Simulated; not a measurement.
Starting geometry of a relaxation of a model of amorphous Si40O80 on silicon (001), as a machine-learned potential (CHGNet) left it. It is a model cell: composition and starting density were chosen by hand.

```
O5Si7
1.0
   11.60362     0.00000     0.00000
    0.00000    11.60362     0.00000
    0.00000     0.00000    25.13258
Si O
112 80
Cartesian
  1.30161   0.31955   0.14341
  1.41126   3.43575  24.95160
  2.43247   7.86600  25.01129
  5.46812  10.83042   0.19598
  6.01273   4.33553   0.17364
  5.70928   8.49214   0.60813
  9.64860  11.14354   0.36523
  9.56188   3.76122  24.96504
  9.37613   7.96873   0.25283
 11.40912   0.02367   1.81269
 11.32514   3.67459   1.38822
 11.42953   7.19053   1.27759
  4.00029  11.57026   1.86594
  4.07252   4.00303   1.59295
  3.80449   7.81796   1.77803
  7.83449   0.02094   1.72822
  7.86097   3.86672   1.48853
  7.65753   7.83710   1.79791
 11.57586   1.99276   3.01691
 11.53977   5.52701   2.85315
  0.09546   9.79433   3.22328
  3.96568   2.02171   2.98522
  3.88206   5.82748   3.02443
  3.85586   9.68133   3.21162
  7.78988   1.99719   2.96612
  7.76560   5.77597   2.96816
  7.75693   9.71800   3.16143
  1.97433   1.98668   4.34650
  1.90922   5.72626   4.31114
  1.98185   9.71143   4.57453
  5.86594   1.99951   4.37297
  5.83902   5.79596   4.36930
  5.82854   9.69076   4.50989
  9.67904   1.91736   4.39214
  9.71340   5.71469   4.32074
  9.71732   9.65024   4.47852
  1.95415   0.10703   5.80703
  1.96108   3.85910   5.77049
  2.03699   7.65487   5.76194
  5.84289   0.08131   5.76687
  5.86245   3.90061   5.78446
  5.83927   7.69517   5.78363
  9.70919   0.00758   5.79826
  9.69293   3.81778   5.75591
  9.81058   7.64564   5.68740
  0.02593  11.58983   7.18244
 11.60197   3.74596   7.13308
  0.13558   7.64883   7.09658
  3.90560   0.11505   7.11144
  3.92460   3.94999   7.15366
  3.94486   7.66951   7.21491
  7.77400   0.07743   7.13707
  7.80986   3.79809   7.15273
  7.85940   7.68612   6.99005
 11.53193   1.84815   8.60522
  0.15236   5.70242   8.43497
  0.13855   9.59303   8.43542
  3.90109   2.02865   8.48026
  3.93453   5.78217   8.69753
  3.93058   9.73150   8.36880
  7.77179   1.92186   8.62462
  8.05274   5.78801   8.32263
  7.85630   9.63527   8.26113
  1.93480   2.06223   9.80741
  1.98443   5.26983   9.86084
  2.06806   9.86655   9.79570
  5.78812   2.36876   9.84134
  5.64523   5.47147  10.40790
  5.93995   9.94952   9.49589
  9.64928   1.60175  10.10096
  9.88197   5.99187   9.74639
  9.74446   9.17836   9.56976
  9.07653   3.24453  12.77054
 10.56540   4.87256  18.58325
  7.30442  10.21165  16.64435
  7.27214   2.38779  15.05911
  7.81440   9.90502  13.49089
  6.42210   5.31506  16.09520
  9.33395   1.93134  23.39353
  1.89603   4.40241  22.00269
 10.62941   4.64901  13.90480
  1.11381   2.77173  19.55196
  1.21384  11.54426  14.14798
  5.35159   0.92962  15.77315
  0.09965   8.49254  16.90176
  4.35841   0.24177  22.47508
  6.36028   2.64017  22.73455
  2.25638   8.69138  20.59496
  2.22794   6.50399  17.20817
 10.77469   0.78120  20.87454
  5.97162   8.05501  12.06982
  0.04057   6.73141  20.86212
  4.48754   9.24956  13.46611
 10.48135  11.02027  12.35274
  3.64921   7.03258  19.69580
  5.95419   0.75070  12.57828
  6.85950   7.22255  21.19659
  4.21737  10.65480  19.69665
  4.28307   6.02684  21.66654
  1.51106  10.93719  22.48808
  1.60258   6.11181  12.89193
  6.29632   8.43827  18.99570
 11.02540   6.07839  16.65249
  8.74076   2.31699  19.00294
  3.16445   1.32525  17.83749
  9.25660   0.98606  17.07728
  4.17762   0.00591  13.89703
  4.07473   6.49908  14.81020
  1.07686   9.03690  12.51861
  0.56908  11.57945  16.43768
  5.62473   7.19614  23.85773
  9.40461   6.31666  22.67066
  2.61408   6.12028  18.74337
  2.46498   2.55193  18.65920
  2.12749   9.03085  11.28136
  7.45673   8.45584  12.77773
  1.88490   3.64292  10.32710
 10.35015   5.32081  15.34668
  3.51853   4.60335  21.92787
  8.35316   6.61735  21.43653
  7.10660   3.86484  15.70218
  7.69165   2.61676  13.42786
  9.28568   2.76197  11.25216
  1.49573   9.94072  13.80917
  2.72701   0.44821  22.38182
  6.04312  11.27333  16.64578
  6.18872   5.75188  24.39486
  3.97532   0.46828  18.95763
  5.83951   3.09824  24.21695
  0.23704   8.49274   2.18724
  4.26700   1.81443  16.74345
  0.23512  10.12371  17.09958
 10.65888   6.00196  19.78879
  4.27181   8.10562  14.63020
  5.00311   7.39638  18.73865
  9.65447   9.55891  24.96999
  2.62331   0.70723  13.78647
  1.98363   6.05882  11.33715
  0.51994   5.00003  13.36163
  0.24954  11.34469  21.57172
  4.68978  10.87482  21.22607
  0.88793   7.55272  13.17254
  1.29158   4.19096  23.48174
  2.71410  11.53718   0.81015
  8.64352  11.03457  17.13308
  1.03606  10.85919  24.03999
  5.75270   1.16349  11.03114
  1.23009   5.72663  21.33761
  9.35777  10.42050  13.38274
 10.38970   3.00346  13.79799
  5.71757   6.42168  11.77813
  7.49313   9.74742  15.07686
  7.07792   8.84246  17.51793
  8.98707   7.09911  24.03868
  6.89469   5.91929   9.49154
  9.24826   3.88849  18.65611
  0.29154   3.94886  18.83729
  3.55813   6.24565  16.32700
  1.04725   5.56493  16.58172
  7.00415  11.10241  12.69803
  9.31634   4.92104  12.87999
  5.85421   5.82806  21.22657
 10.33757   1.88421  22.03375
  5.48519   9.88357  19.10697
 10.79149   7.09865  22.19357
  8.57335   1.67538  15.74591
  5.96931   8.71374  10.59253
  2.05978   9.45700  22.03463
  5.47593   5.67517  14.72533
  0.75971   8.07083  20.24731
  0.16211   1.46724  19.72676
  4.81861  11.09225  23.81648
  5.16732   1.62662  22.22622
 11.54560   0.35739  13.17002
  1.94639   0.49004  17.16485
  2.79599   3.93218   0.49722
  2.76850   9.86775  19.56031
  7.76035   1.80702  22.88748
  4.15384   6.86376  23.11978
  2.96098   5.91188  13.77986
  9.81752   7.63877  10.18852
  1.56696   3.12658  21.06859
  6.47969   7.97016  22.65825
 11.25852   9.61857  11.94292
  1.73001   8.06564  17.07849
  9.88648   0.17350  11.04124
  9.67310   0.54129  24.18226
 10.87890   0.93155  16.76886
  1.01298   7.05588   0.04552
  5.72187   3.85972  10.70226
  1.41858   1.82612  24.60326
  6.76354   0.18247   0.39649
```

These are PBE, scalar-relativistic without spin-orbit coupling (plane waves to 420 eV, PAW) values and carry that method's errors. Sampling: the zone centre alone; Fermi-Dirac width 0.05 eV; no spin polarisation. The cell may change along c alone.

Neighbours within Si-Si 2.60 Å, Si-O 2.02 Å, O-O 1.58 Å count as bonded. Two cations that share two anions don't count as bonded, nor two that share one unless they lie closer than Si-Si 2.38 Å.

Q: What does the relaxation do?

A: The energy falls by 52 meV/atom in 73 steps, and the largest force component goes from 1.74 to 0.027 eV/Å. Self-consistency was reached. The volume changes by -1.8 %, to 3323.3 Å³ (the energy change holds a step of up to some meV/atom where a fresh plane-wave basis is taken at the new cell). Stress components of up to 1.3 GPa stay. Mean coordination at one set of cut-offs (metal atoms count anions alone where O, N, F or Cl are present; crystal and film together): Si 3.84 to 3.88, O 2.00 to 2.01. A later run seeded with moments lost them.

Q: Which 6 atoms move most, and how (Å, apart from the cell's own change and a common shift)?

A: 
| atom | dx | dy | dz |
|---|---|---|---|
| O124 | -0.94 | -0.62 | 1.02 |
| Si96 | -0.54 | -0.94 | -0.75 |
| O137 | -0.55 | -0.85 | 0.12 |
| O129 | 0.51 | 0.40 | -0.77 |
| O123 | 0.38 | -0.79 | 0.44 |
| O121 | -0.74 | -0.42 | -0.45 |
